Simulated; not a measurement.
Structure of 4H silicon carbide, C vacancy (periodic cell): The frame is taken from a snapshot of dynamics held at 450 K (mean kinetic temperature of the stretch 443 K), run with the CHGNet potential and a short-range wall. The name is that of the starting crystal, which the dynamics can distort; the cell is held at a set size, which can lie a per cent or two off the relaxed lattice, and any defect was built in by hand and is neutral. The stretch lasted under a few ps.

```xyz
95
Lattice="9.2017 0.0000 0.0000 0.0000 10.6252 0.0000 0.0000 0.0000 10.0414" Properties=species:S:1:pos:R:3 pbc="T T T"
Si     0.0340     0.0372     5.0416
Si     9.0700     0.0660     0.0319
Si     1.5871     0.9364     7.5445
Si     9.1551     1.7572     2.5070
C      9.1973    10.6066     6.9207
C      9.1343     0.0828     1.8434
C      1.4131     0.8857     9.4177
C      0.0406     1.8759     4.3424
Si     1.5609     2.7903     5.0542
Si     1.5019     2.6559    10.0099
Si     9.1857     3.5836     7.6473
Si     1.5854     4.3236     2.4572
C      1.3813     2.5475     6.8504
C      1.5518     2.5240     1.8294
C      0.0244     3.5377     9.3572
C      1.5594     4.5133     4.3559
Si     9.1884     5.3091     5.0692
Si     9.1899     5.3021     9.9820
Si     1.4643     6.1444     7.5074
Si     0.0820     6.9640     2.5218
C      9.0884     5.4488     6.9059
C      0.1042     5.2024     1.8163
C      1.5336     6.2572     9.3352
C      9.1670     7.0935     4.4025
Si     1.5154     8.0895     4.8477
Si     1.4885     8.0665     9.9385
Si     9.0374     8.7886     7.6364
Si     1.4950     9.7527     2.3351
C      1.5706     7.8931     1.8026
C      9.0938     8.8761     9.4997
C      1.5168     9.8233     4.2858
Si     3.0779    10.5909     4.9964
Si     3.0322     0.0870     9.9816
Si     4.6377     0.8897     7.5731
Si     3.0389     1.7071     2.5966
C      3.0242     0.0148     6.8808
C      3.0624    10.6140     1.8399
C      4.6326     0.7605     9.3895
C      3.0171     1.7766     4.4220
Si     4.7497     2.7990     5.0481
Si     4.6508     2.5554     9.8931
Si     3.0577     3.5694     7.4540
Si     4.6629     4.3515     2.3798
C      4.5698     2.6445     6.8936
C      4.5454     2.6297     1.8624
C      3.1237     3.5890     9.3850
C      4.6982     4.4466     4.2037
Si     3.1775     5.2944     4.9124
Si     2.9835     5.3375    10.0014
Si     4.4387     6.2962     7.4729
Si     3.1435     6.9860     2.5349
C      2.9547     5.2853     6.7540
C      3.0898     5.1680     1.8750
C      4.6443     6.1158     9.4050
C      3.1699     7.0870     4.4547
Si     4.6392     8.0735     5.0763
Si     4.6383     7.7984    10.0173
Si     3.0954     8.9415     7.6010
Si     4.6206     9.6211     2.6464
C      4.6173     8.0282     6.9198
C      4.6015     7.7639     1.9329
C      3.1184     8.8162     9.4250
C      4.5559     9.7853     4.4667
Si     6.1860     0.0218     4.9791
Si     6.2212    10.4824     9.9972
Si     7.5496     0.9287     7.4785
Si     6.1620     1.8939     2.6005
C      6.0166     0.0148     6.8592
C      6.0476     0.1378     1.8623
C      7.5817     0.9028     9.3727
C      6.1079     1.7827     4.4273
Si     7.7679     2.6274     5.0340
Si     7.5677     2.6448     0.0341
Si     6.2006     3.5061     7.5627
Si     7.7362     4.4012     2.5307
C      7.8042     2.6703     6.8376
C      7.6741     2.7082     1.8717
C      6.2090     3.5703     9.4117
C      7.6276     4.4733     4.5019
Si     6.1976     5.3413     5.0294
Si     6.1310     5.2883     0.0099
Si     7.5811     6.1331     7.6229
Si     6.1925     7.0180     2.5244
C      5.9691     5.3805     6.8389
C      6.2425     5.2429     1.8928
C      7.6894     6.1767     9.5041
C      6.1956     7.1388     4.5005
Si     7.6798     8.0667     5.1641
Si     7.6739     7.9329     0.2420
Si     6.2037     8.9329     7.6231
Si     7.5598     9.7972     2.5707
C      7.7224     7.7903     7.0206
C      7.7414     7.9130     2.0223
C      6.0566     8.7574     9.4424
C      7.7017     9.8273     4.3511
```

These are PBE, scalar-relativistic without spin-orbit coupling (plane waves to 420 eV, PAW) values and carry that method's errors. Sampling: a 2×2×2 Γ-centred mesh; Fermi-Dirac width 0.01 eV; collinear spin, started from moments on atoms next to the defect (it ended at a net 0.3 μB; no other start was tried, so the spin state can be metastable).

What static pressure (without the ions' kinetic part) does the frame have on this sampling and cutoff?

7.43 GPa

Give the DFT forces beside those of the CHGNet potential, and the mean absolute difference of the components.


```json
[
 {"atom": "Si1", "Fx": "0.16", "Fy": "0.83", "Fz": "-0.34", "Fx CHGNet": "-0.05", "Fy CHGNet": "0.64", "Fz CHGNet": "-0.05"},
 {"atom": "Si2", "Fx": "0.84", "Fy": "-0.95", "Fz": "-1.12", "Fx CHGNet": "0.50", "Fy CHGNet": "-0.26", "Fz CHGNet": "-0.56"},
 {"atom": "Si3", "Fx": "-2.19", "Fy": "-2.18", "Fz": "0.01", "Fx CHGNet": "-1.28", "Fy CHGNet": "-1.15", "Fz CHGNet": "0.09"},
 {"atom": "Si4", "Fx": "1.24", "Fy": "1.07", "Fz": "-0.29", "Fx CHGNet": "0.61", "Fy CHGNet": "0.61", "Fz CHGNet": "-0.02"},
 {"atom": "C5", "Fx": "-0.71", "Fy": "-0.46", "Fz": "0.04", "Fx CHGNet": "-0.50", "Fy CHGNet": "-0.64", "Fz CHGNet": "0.11"},
 {"atom": "C6", "Fx": "-0.64", "Fy": "-2.04", "Fz": "0.82", "Fx CHGNet": "-0.38", "Fy CHGNet": "-1.33", "Fz CHGNet": "0.59"},
 {"atom": "C7", "Fx": "1.57", "Fy": "0.20", "Fz": "-0.52", "Fx CHGNet": "0.87", "Fy CHGNet": "-0.04", "Fz CHGNet": "-0.32"},
 {"atom": "C8", "Fx": "0.25", "Fy": "-1.35", "Fz": "0.66", "Fx CHGNet": "0.18", "Fy CHGNet": "-0.97", "Fz CHGNet": "0.23"},
 {"atom": "Si9", "Fx": "-0.20", "Fy": "-1.79", "Fz": "-1.38", "Fx CHGNet": "-0.14", "Fy CHGNet": "-0.98", "Fz CHGNet": "-0.74"},
 {"atom": "Si10", "Fx": "1.45", "Fy": "-0.08", "Fz": "0.30", "Fx CHGNet": "0.93", "Fy CHGNet": "0.09", "Fz CHGNet": "0.15"},
 {"atom": "Si11", "Fx": "0.76", "Fy": "-0.27", "Fz": "-4.40", "Fx CHGNet": "0.40", "Fy CHGNet": "0.34", "Fz CHGNet": "-2.76"},
 {"atom": "Si12", "Fx": "-0.26", "Fy": "-0.57", "Fz": "0.48", "Fx CHGNet": "-0.17", "Fy CHGNet": "-0.30", "Fz CHGNet": "0.37"},
 {"atom": "C13", "Fx": "2.05", "Fy": "3.85", "Fz": "1.06", "Fx CHGNet": "1.38", "Fy CHGNet": "2.37", "Fz CHGNet": "0.87"},
 {"atom": "C14", "Fx": "-0.82", "Fy": "1.43", "Fz": "0.57", "Fx CHGNet": "-0.35", "Fy CHGNet": "0.81", "Fz CHGNet": "0.22"},
 {"atom": "C15", "Fx": "-1.28", "Fy": "-0.09", "Fz": "3.44", "Fx CHGNet": "-0.86", "Fy CHGNet": "-0.16", "Fz CHGNet": "2.11"},
 {"atom": "C16", "Fx": "-0.18", "Fy": "-0.60", "Fz": "0.29", "Fx CHGNet": "-0.19", "Fy CHGNet": "-0.20", "Fz CHGNet": "0.04"},
 {"atom": "Si17", "Fx": "0.30", "Fy": "1.14", "Fz": "-0.97", "Fx CHGNet": "0.25", "Fy CHGNet": "0.46", "Fz CHGNet": "-0.51"},
 {"atom": "Si18", "Fx": "1.24", "Fy": "-0.20", "Fz": "0.90", "Fx CHGNet": "0.58", "Fy CHGNet": "-0.11", "Fz CHGNet": "0.48"},
 {"atom": "Si19", "Fx": "0.36", "Fy": "1.58", "Fz": "-0.50", "Fx CHGNet": "0.34", "Fy CHGNet": "0.23", "Fz CHGNet": "-0.30"},
 {"atom": "Si20", "Fx": "0.00", "Fy": "0.87", "Fz": "-0.07", "Fx CHGNet": "0.11", "Fy CHGNet": "0.38", "Fz CHGNet": "0.00"},
 {"atom": "C21", "Fx": "1.37", "Fy": "-2.76", "Fz": "0.51", "Fx CHGNet": "0.72", "Fy CHGNet": "-1.67", "Fz CHGNet": "0.29"},
 {"atom": "C22", "Fx": "-1.05", "Fy": "0.94", "Fz": "0.58", "Fx CHGNet": "-0.56", "Fy CHGNet": "0.50", "Fz CHGNet": "0.27"},
 {"atom": "C23", "Fx": "-0.71", "Fy": "-0.49", "Fz": "0.50", "Fx CHGNet": "-0.36", "Fy CHGNet": "0.05", "Fz CHGNet": "0.35"},
 {"atom": "C24", "Fx": "0.63", "Fy": "0.14", "Fz": "0.52", "Fx CHGNet": "0.67", "Fy CHGNet": "0.42", "Fz CHGNet": "0.36"},
 {"atom": "Si25", "Fx": "0.88", "Fy": "-2.08", "Fz": "1.05", "Fx CHGNet": "0.44", "Fy CHGNet": "-1.38", "Fz CHGNet": "-0.05"},
 {"atom": "Si26", "Fx": "0.75", "Fy": "-1.39", "Fz": "0.99", "Fx CHGNet": "0.54", "Fy CHGNet": "-0.79", "Fz CHGNet": "0.82"},
 {"atom": "Si27", "Fx": "2.52", "Fy": "1.54", "Fz": "0.27", "Fx CHGNet": "1.25", "Fy CHGNet": "1.83", "Fz CHGNet": "0.02"},
 {"atom": "Si28", "Fx": "0.21", "Fy": "-0.38", "Fz": "1.30", "Fx CHGNet": "0.08", "Fy CHGNet": "-0.37", "Fz CHGNet": "0.65"},
 {"atom": "C29", "Fx": "-0.08", "Fy": "0.54", "Fz": "0.68", "Fx CHGNet": "0.05", "Fy CHGNet": "0.33", "Fz CHGNet": "0.34"},
 {"atom": "C30", "Fx": "-0.15", "Fy": "0.68", "Fz": "0.15", "Fx CHGNet": "0.24", "Fy CHGNet": "0.05", "Fz CHGNet": "-0.16"},
 {"atom": "C31", "Fx": "0.18", "Fy": "-0.15", "Fz": "-0.23", "Fx CHGNet": "-0.06", "Fy CHGNet": "-0.38", "Fz CHGNet": "-0.20"},
 {"atom": "Si32", "Fx": "-1.98", "Fy": "2.26", "Fz": "0.73", "Fx CHGNet": "-0.90", "Fy CHGNet": "1.30", "Fz CHGNet": "0.37"},
 {"atom": "Si33", "Fx": "0.03", "Fy": "-2.07", "Fz": "1.41", "Fx CHGNet": "-0.06", "Fy CHGNet": "-1.22", "Fz CHGNet": "0.75"},
 {"atom": "Si34", "Fx": "-2.45", "Fy": "0.05", "Fz": "-1.46", "Fx CHGNet": "-1.27", "Fy CHGNet": "0.16", "Fz CHGNet": "-0.71"},
 {"atom": "Si35", "Fx": "0.59", "Fy": "0.32", "Fz": "-1.60", "Fx CHGNet": "0.47", "Fy CHGNet": "0.18", "Fz CHGNet": "-0.76"},
 {"atom": "C36", "Fx": "0.75", "Fy": "0.15", "Fz": "0.45", "Fx CHGNet": "0.55", "Fy CHGNet": "0.04", "Fz CHGNet": "0.24"},
 {"atom": "C37", "Fx": "0.60", "Fy": "-0.83", "Fz": "0.38", "Fx CHGNet": "0.49", "Fy CHGNet": "-0.73", "Fz CHGNet": "0.24"},
 {"atom": "C38", "Fx": "0.30", "Fy": "1.37", "Fz": "-0.21", "Fx CHGNet": "0.07", "Fy CHGNet": "0.69", "Fz CHGNet": "0.10"},
 {"atom": "C39", "Fx": "1.53", "Fy": "0.73", "Fz": "0.94", "Fx CHGNet": "1.27", "Fy CHGNet": "0.66", "Fz CHGNet": "0.46"},
 {"atom": "Si40", "Fx": "-2.91", "Fy": "-1.73", "Fz": "-0.78", "Fx CHGNet": "-1.95", "Fy CHGNet": "-1.22", "Fz CHGNet": "-0.52"},
 {"atom": "Si41", "Fx": "-0.70", "Fy": "1.35", "Fz": "2.48", "Fx CHGNet": "-0.58", "Fy CHGNet": "0.75", "Fz CHGNet": "1.51"},
 {"atom": "Si42", "Fx": "-1.00", "Fy": "-0.95", "Fz": "0.92", "Fx CHGNet": "-0.74", "Fy CHGNet": "-0.70", "Fz CHGNet": "0.52"},
 {"atom": "Si43", "Fx": "-0.24", "Fy": "0.54", "Fz": "0.25", "Fx CHGNet": "-0.05", "Fy CHGNet": "0.30", "Fz CHGNet": "0.19"},
 {"atom": "C44", "Fx": "1.48", "Fy": "0.49", "Fz": "0.56", "Fx CHGNet": "0.81", "Fy CHGNet": "0.60", "Fz CHGNet": "0.46"},
 {"atom": "C45", "Fx": "1.26", "Fy": "-0.95", "Fz": "-0.89", "Fx CHGNet": "0.66", "Fy CHGNet": "-0.77", "Fz CHGNet": "-0.84"},
 {"atom": "C46", "Fx": "-1.13", "Fy": "-1.49", "Fz": "-0.91", "Fx CHGNet": "-0.72", "Fy CHGNet": "-0.86", "Fz CHGNet": "-0.64"},
 {"atom": "C47", "Fx": "-0.11", "Fy": "0.39", "Fz": "2.85", "Fx CHGNet": "-0.06", "Fy CHGNet": "0.29", "Fz CHGNet": "1.41"},
 {"atom": "Si48", "Fx": "-1.04", "Fy": "0.61", "Fz": "-0.20", "Fx CHGNet": "-0.52", "Fy CHGNet": "0.16", "Fz CHGNet": "-0.03"},
 {"atom": "Si49", "Fx": "1.76", "Fy": "-0.61", "Fz": "0.83", "Fx CHGNet": "1.04", "Fy CHGNet": "-0.41", "Fz CHGNet": "0.40"},
 {"atom": "Si50", "Fx": "1.21", "Fy": "-1.62", "Fz": "0.47", "Fx CHGNet": "0.77", "Fy CHGNet": "-1.04", "Fz CHGNet": "0.40"},
 {"atom": "Si51", "Fx": "-2.17", "Fy": "-0.59", "Fz": "0.29", "Fx CHGNet": "-1.38", "Fy CHGNet": "-0.40", "Fz CHGNet": "0.04"},
 {"atom": "C52", "Fx": "0.79", "Fy": "0.82", "Fz": "1.31", "Fx CHGNet": "0.51", "Fy CHGNet": "0.35", "Fz CHGNet": "0.80"},
 {"atom": "C53", "Fx": "0.10", "Fy": "2.21", "Fz": "-0.89", "Fx CHGNet": "-0.01", "Fy CHGNet": "1.36", "Fz CHGNet": "-0.65"},
 {"atom": "C54", "Fx": "-1.77", "Fy": "0.01", "Fz": "-0.89", "Fx CHGNet": "-1.14", "Fy CHGNet": "-0.10", "Fz CHGNet": "-0.72"},
 {"atom": "C55", "Fx": "-1.16", "Fy": "0.90", "Fz": "-1.14", "Fx CHGNet": "-1.12", "Fy CHGNet": "0.79", "Fz CHGNet": "-0.47"},
 {"atom": "Si56", "Fx": "0.10", "Fy": "-2.13", "Fz": "-0.07", "Fx CHGNet": "0.35", "Fy CHGNet": "-1.11", "Fz CHGNet": "-0.08"},
 {"atom": "Si57", "Fx": "-1.60", "Fy": "1.96", "Fz": "1.48", "Fx CHGNet": "-0.80", "Fy CHGNet": "0.96", "Fz CHGNet": "1.00"},
 {"atom": "Si58", "Fx": "0.19", "Fy": "-1.46", "Fz": "-1.39", "Fx CHGNet": "0.47", "Fy CHGNet": "-0.43", "Fz CHGNet": "-0.48"},
 {"atom": "Si59", "Fx": "-1.01", "Fy": "1.37", "Fz": "-3.43", "Fx CHGNet": "-0.41", "Fy CHGNet": "0.77", "Fz CHGNet": "-2.01"},
 {"atom": "C60", "Fx": "-0.29", "Fy": "0.99", "Fz": "0.68", "Fx CHGNet": "-0.16", "Fy CHGNet": "0.44", "Fz CHGNet": "0.35"},
 {"atom": "C61", "Fx": "2.13", "Fy": "2.69", "Fz": "-1.30", "Fx CHGNet": "1.02", "Fy CHGNet": "1.76", "Fz CHGNet": "-0.67"},
 {"atom": "C62", "Fx": "-0.75", "Fy": "0.96", "Fz": "0.42", "Fx CHGNet": "-0.67", "Fy CHGNet": "0.69", "Fz CHGNet": "0.30"},
 {"atom": "C63", "Fx": "2.37", "Fy": "-0.52", "Fz": "-0.81", "Fx CHGNet": "1.17", "Fy CHGNet": "-0.14", "Fz CHGNet": "-0.66"},
 {"atom": "Si64", "Fx": "-1.55", "Fy": "0.27", "Fz": "0.62", "Fx CHGNet": "-0.75", "Fy CHGNet": "0.10", "Fz CHGNet": "0.48"},
 {"atom": "Si65", "Fx": "-2.46", "Fy": "1.58", "Fz": "1.95", "Fx CHGNet": "-1.40", "Fy CHGNet": "1.03", "Fz CHGNet": "1.20"},
 {"atom": "Si66", "Fx": "2.29", "Fy": "-0.75", "Fz": "0.20", "Fx CHGNet": "1.24", "Fy CHGNet": "-0.44", "Fz CHGNet": "-0.03"},
 {"atom": "Si67", "Fx": "-1.60", "Fy": "-1.20", "Fz": "-2.02", "Fx CHGNet": "-0.94", "Fy CHGNet": "-0.78", "Fz CHGNet": "-1.08"},
 {"atom": "C68", "Fx": "2.82", "Fy": "-0.37", "Fz": "-0.09", "Fx CHGNet": "1.59", "Fy CHGNet": "-0.37", "Fz CHGNet": "-0.03"},
 {"atom": "C69", "Fx": "1.02", "Fy": "-2.72", "Fz": "0.98", "Fx CHGNet": "0.47", "Fy CHGNet": "-1.58", "Fz CHGNet": "0.58"},
 {"atom": "C70", "Fx": "0.23", "Fy": "0.24", "Fz": "-0.17", "Fx CHGNet": "0.23", "Fy CHGNet": "0.12", "Fz CHGNet": "-0.36"},
 {"atom": "C71", "Fx": "2.15", "Fy": "0.26", "Fz": "0.42", "Fx CHGNet": "1.17", "Fy CHGNet": "0.19", "Fz CHGNet": "0.13"},
 {"atom": "Si72", "Fx": "-1.62", "Fy": "1.34", "Fz": "-0.87", "Fx CHGNet": "-1.05", "Fy CHGNet": "0.76", "Fz CHGNet": "-0.45"},
 {"atom": "Si73", "Fx": "2.37", "Fy": "-0.18", "Fz": "-0.37", "Fx CHGNet": "1.56", "Fy CHGNet": "-0.03", "Fz CHGNet": "-0.26"},
 {"atom": "Si74", "Fx": "-1.10", "Fy": "1.32", "Fz": "-1.90", "Fx CHGNet": "-0.49", "Fy CHGNet": "0.76", "Fz CHGNet": "-1.15"},
 {"atom": "Si75", "Fx": "0.37", "Fy": "0.84", "Fz": "0.61", "Fx CHGNet": "0.25", "Fy CHGNet": "0.46", "Fz CHGNet": "0.75"},
 {"atom": "C76", "Fx": "-2.66", "Fy": "0.11", "Fz": "1.88", "Fx CHGNet": "-1.58", "Fy CHGNet": "-0.01", "Fz CHGNet": "1.16"},
 {"atom": "C77", "Fx": "-0.08", "Fy": "-1.10", "Fz": "0.49", "Fx CHGNet": "-0.02", "Fy CHGNet": "-0.44", "Fz CHGNet": "0.16"},
 {"atom": "C78", "Fx": "-1.64", "Fy": "-0.74", "Fz": "-0.46", "Fx CHGNet": "-1.07", "Fy CHGNet": "-0.43", "Fz CHGNet": "-0.49"},
 {"atom": "C79", "Fx": "2.49", "Fy": "-1.90", "Fz": "-2.09", "Fx CHGNet": "1.45", "Fy CHGNet": "-1.17", "Fz CHGNet": "-1.41"},
 {"atom": "Si80", "Fx": "-2.20", "Fy": "1.30", "Fz": "-0.31", "Fx CHGNet": "-1.27", "Fy CHGNet": "0.61", "Fz CHGNet": "-0.16"},
 {"atom": "Si81", "Fx": "1.00", "Fy": "0.07", "Fz": "0.52", "Fx CHGNet": "0.41", "Fy CHGNet": "0.12", "Fz CHGNet": "0.23"},
 {"atom": "Si82", "Fx": "-1.43", "Fy": "-0.24", "Fz": "-0.06", "Fx CHGNet": "-0.98", "Fy CHGNet": "-0.46", "Fz CHGNet": "0.12"},
 {"atom": "Si83", "Fx": "-0.10", "Fy": "-0.25", "Fz": "1.80", "Fx CHGNet": "-0.02", "Fy CHGNet": "-0.06", "Fz CHGNet": "1.19"},
 {"atom": "C84", "Fx": "1.53", "Fy": "-1.56", "Fz": "2.12", "Fx CHGNet": "0.72", "Fy CHGNet": "-1.07", "Fz CHGNet": "1.45"},
 {"atom": "C85", "Fx": "-1.09", "Fy": "0.69", "Fz": "-0.68", "Fx CHGNet": "-0.39", "Fy CHGNet": "0.40", "Fz CHGNet": "-0.36"},
 {"atom": "C86", "Fx": "-1.13", "Fy": "0.41", "Fz": "-0.53", "Fx CHGNet": "-0.48", "Fy CHGNet": "0.39", "Fz CHGNet": "-0.05"},
 {"atom": "C87", "Fx": "-0.54", "Fy": "0.38", "Fz": "-1.16", "Fx CHGNet": "-0.36", "Fy CHGNet": "0.45", "Fz CHGNet": "-0.88"},
 {"atom": "Si88", "Fx": "0.43", "Fy": "-1.56", "Fz": "-1.79", "Fx CHGNet": "0.12", "Fy CHGNet": "-0.70", "Fz CHGNet": "-1.17"},
 {"atom": "Si89", "Fx": "-0.37", "Fy": "0.14", "Fz": "-3.19", "Fx CHGNet": "-0.60", "Fy CHGNet": "-0.11", "Fz CHGNet": "-1.79"},
 {"atom": "Si90", "Fx": "-0.80", "Fy": "-2.27", "Fz": "-1.35", "Fx CHGNet": "-0.59", "Fy CHGNet": "-1.22", "Fz CHGNet": "-0.81"},
 {"atom": "Si91", "Fx": "1.33", "Fy": "-0.34", "Fz": "-2.47", "Fx CHGNet": "0.52", "Fy CHGNet": "-0.11", "Fz CHGNet": "-1.24"},
 {"atom": "C92", "Fx": "-2.30", "Fy": "3.69", "Fz": "-1.49", "Fx CHGNet": "-1.38", "Fy CHGNet": "2.03", "Fz CHGNet": "-0.65"},
 {"atom": "C93", "Fx": "-0.95", "Fy": "0.91", "Fz": "0.05", "Fx CHGNet": "-0.39", "Fy CHGNet": "0.71", "Fz CHGNet": "0.19"},
 {"atom": "C94", "Fx": "2.50", "Fy": "0.13", "Fz": "0.96", "Fx CHGNet": "1.64", "Fy CHGNet": "-0.11", "Fz CHGNet": "0.50"},
 {"atom": "C95", "Fx": "-0.26", "Fy": "-0.69", "Fz": "2.65", "Fx CHGNet": "0.00", "Fy CHGNet": "-0.54", "Fz CHGNet": "1.27"}
]
```
(forces in eV/Å)
Mean absolute difference 0.456 eV/Å against an r.m.s. DFT component of 1.32 eV/Å.
